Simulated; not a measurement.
# Antifluorite K2Se

All values below come from PBEsol+SOC (plane waves, PAW).

Run with plane-wave cutoff 520 eV, 8×8×8 k mesh, Fermi–Dirac smearing 0.01 eV, PAW data made under PBE.

Cell: measured lattice: a = b = c = 7.6760 Å, α = β = γ = 90.00°.

For antifluorite K2Se, the band gap is 1.96 eV (indirect). The smallest direct gap on the k points sampled is 2.10 eV.

Note: cell and atoms aren't relaxed at this level (pressure -0.4 GPa).

Computed values are for the static lattice.

Computing time: about 100 core-seconds (a rough figure).
